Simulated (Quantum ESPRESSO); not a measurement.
```yaml
crystal:
  lattice:
    - [0.00000, 3.06761, 3.06761]
    - [3.06761, 0.00000, 3.06761]
    - [3.06761, 3.06761, 0.00000]
  atoms:
    - { symbol: Cu, position: [0.50815, 0.50815, 0.49185] }
    - { symbol: Cu, position: [0.75000, 0.75000, 0.75000] }
    - { symbol: Cu, position: [0.25000, 0.25000, 0.25000] }
    - { symbol: Sn, position: [0.00000, 0.00000, 0.00000] }
```

Level of theory: LDA (PZ), PSlibrary PAW (LDA) pseudopotentials (plane waves; Quantum ESPRESSO 7.5).

The set-up and first iterations of a Quantum ESPRESSO log for Cu3Sn (I4mm, 4 atoms in the cell):

```
     Message from routine iosys:
     BEWARE:  force calculation with tetrahedra (not recommanded)
     Message from routine iosys:
     BEWARE: stress calculation with tetrahedra (not recommanded)
     file Cu.pz-dn-kjpaw_psl.1.0.0.UPF: wavefunction(s)  4S 3D renormalized
     file Sn.pz-dn-kjpaw_psl.1.0.0.UPF: wavefunction(s)  5S 5P 4D renormalized
     Message from routine setup:
     using ibrav=0 with symmetry is DISCOURAGED, use correct ibrav instead
     [opt_tetra]  Optimized tetrahedron method is used.
     G-vector sticks info
     --------------------
     sticks:   dense  smooth     PW     G-vecs:    dense   smooth      PW
     Sum        1531    1027    301                39357    21595    3479

     bravais-lattice index     =            0
     lattice parameter (alat)  =       8.1981  a.u.
     unit-cell volume          =     389.6073 (a.u.)^3
     number of atoms/cell      =            4
   [... lines left out ...]
     Shape of augmentation charge: PSQ
     Using radial grid of 1243 points,  6 beta functions with:
     Q(r) pseudized with 0 coefficients

     atomic species   valence    mass     pseudopotential
     Cu               11.00    63.54600     Cu( 1.00)
     Sn               14.00   118.71000     Sn( 1.00)

      8 Sym. Ops. (no inversion) found

   Cartesian axes

     site n.     atom                  positions (alat units)
         1        Cu     tau(   1) = (   0.7071068   0.7071068   0.7186326  )
         2        Cu     tau(   2) = (   1.0606602   1.0606602   1.0606602  )
         3        Cu     tau(   3) = (   0.3535534   0.3535534   0.3535534  )
         4        Sn     tau(   4) = (   0.0000000   0.0000000   0.0000000  )

     number of k points=    13 (tetrahedron method)
                       cart. coord. in units 2pi/alat
        k(    1) = (   0.0000000   0.0000000   0.0000000), wk =   0.0312500
        k(    2) = (   0.1767767   0.1767767  -0.1767767), wk =   0.2500000
        k(    3) = (  -0.3535534  -0.3535534   0.3535534), wk =   0.1250000
   [... 10 lines left out ...]

     Dense  grid:    39357 G-vectors     FFT dimensions: (  48,  48,  48)

     Smooth grid:    21595 G-vectors     FFT dimensions: (  40,  40,  40)

     Initial potential from superposition of free atoms

     starting charge      46.9984, renormalised to      47.0000
     Self-consistent Calculation

     iteration #  1     ecut=    55.00 Ry     beta= 0.40

     Threshold (ethr) on eigenvalues was too large:
     Diagonalizing with lowered threshold

     total energy              =   -1055.19206827 Ry
     estimated scf accuracy    <       0.13566549 Ry

     iteration #  2     ecut=    55.00 Ry     beta= 0.40

     total energy              =   -1055.22443164 Ry
     estimated scf accuracy    <       0.09825306 Ry

     iteration #  3     ecut=    55.00 Ry     beta= 0.40

     total energy              =   -1055.23861254 Ry
     estimated scf accuracy    <       0.00183407 Ry
```

### Question
Will this run converge, and how will it end?

### Answer
The run ended unconverged after 100 iterations. It gives no final result for the task that was set. The log goes on:

```
   [... 95 blocks of this kind left out ...]

     iteration # 99     ecut=    55.00 Ry     beta= 0.40

     total energy              =   -1055.23885575 Ry
     estimated scf accuracy    <       0.00000982 Ry

     iteration #100     ecut=    55.00 Ry     beta= 0.40

     total energy              =   -1055.23885606 Ry
     estimated scf accuracy    <       0.00000251 Ry
     End of self-consistent calculation

     convergence NOT achieved after 100 iterations: stopping

   JOB DONE.
```

The starting cell comes from a database of computed structures (which also holds hypothetical and non-ambient phases and stackings), without a prior relaxation at this level. Its lattice was rescaled by up to half a per cent. One atom was moved a little off its site on purpose.

The run was DFT, LDA (PZ), plane waves, PSlibrary PAW (LDA) pseudopotentials. Main settings of its input:

```
setting                                                                     value
-----------  --------------------------------------------------------------------
ecutwfc                                                                     55 Ry
ecutrho                                                                    330 Ry
occupations                                                        tetrahedra_opt
potentials   {Cu: Cu.pz-dn-kjpaw_psl.1.0.0.UPF, Sn: Sn.pz-dn-kjpaw_psl.1.0.0.UPF}
K_POINTS                                                    automatic 4 4 4 0 0 0
conv_thr                                                                 1e-09 Ry
mixing_beta                                                                   0.4
```
